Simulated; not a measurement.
Energy of CsCl-type BaO (model structure) less that of rock-salt BaO, by level of theory

No measured value is used here.

```csv
level (code),value (meV/atom)
LDA,225
PBE,323
PBEsol,260
HSE06,317
```

Each level is taken at its own relaxed cell. The program's density-functional and Hartree–Fock values are scalar-relativistic unless marked +SOC, with PAW data made under PBE.

A model structure was made by putting elements into a prototype or built by hand; it is no filed structure, need not be a known phase, and can be a saddle point held by its symmetry.

The program is a first-principles code.
